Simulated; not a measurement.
NiAs-type CoSb was calculated with r²SCAN-D4 (PAW).

Numerical settings: plane-wave cutoff 560 eV, 18×18×12 k mesh (along the axes of the cell as run), Fermi–Dirac smearing 0.05 eV, no spin polarisation, scalar-relativistic PAW data made under PBE.

Computed points:

```tsv
V (Å³/atom)	E − E_lowest (meV/atom)	P (GPa)
15.698	13.18	6.72
16.025	3.16	3.16
16.352	0.00	0.00
16.679	2.94	-2.82
17.006	11.32	-5.33
```

Estimate the bulk modulus from the pressures at 16.025 and 16.679 Å³/atom, and compare it with a fit to all energies.

B = −V dP/dV. Between V = 16.025 and 16.679 Å³/atom, dP/dV = (-2.82 − (3.16))/(16.679 − 16.025) = -9.14 GPa per Å³/atom; at the midpoint 16.352 Å³/atom this gives B ≈ 150 GPa. The third-order Birch–Murnaghan fit gives V0 = 16.351 Å³/atom, B0 = 149 GPa, B′ = 4.8, which lies within 1 % of that estimate.

Shape and atoms are relaxed at each volume.

Note: the bulk modulus comes from volumes at which shape and atoms were relaxed.

Spin–orbit coupling is not included.
